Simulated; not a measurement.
Total g(r) from a molecular-dynamics run [in the run: mean pressure -0.8 GPa against a target of 0; Γ point only, which a denser mesh shifts by 0.0 GPa in pressure and 0.01 eV/Å in forces]. Level of theory: PBE (plane waves, PAW).

(r (Å), g(r)): (1.02, 0.00); (1.14, 0.00); (1.26, 0.00); (1.38, 0.00); (1.50, 0.00); (1.62, 0.00); (1.74, 0.10); (1.86, 0.82); (1.98, 1.40); (2.10, 1.05); (2.22, 0.73); (2.34, 0.53); (2.46, 0.61); (2.58, 0.84); (2.70, 1.26); (2.82, 1.57); (2.94, 1.72); (3.06, 1.64); (3.18, 1.41); (3.30, 1.18); (3.42, 0.98); (3.54, 0.91); (3.66, 0.84); (3.78, 0.74); (3.90, 0.74); (4.02, 0.67); (4.14, 0.66); (4.26, 0.69)

Which system gave this curve?
A) KZnF3 (cubic perovskite), crystal, 997 K
B) Al3Sc (Cu3Au type, fully ordered), crystal, 1210 K
C) Mo (bcc), crystal, 1433 K
D) WC (hexagonal), crystal, 295 K

A, KZnF3 (cubic perovskite), crystal, 997 K
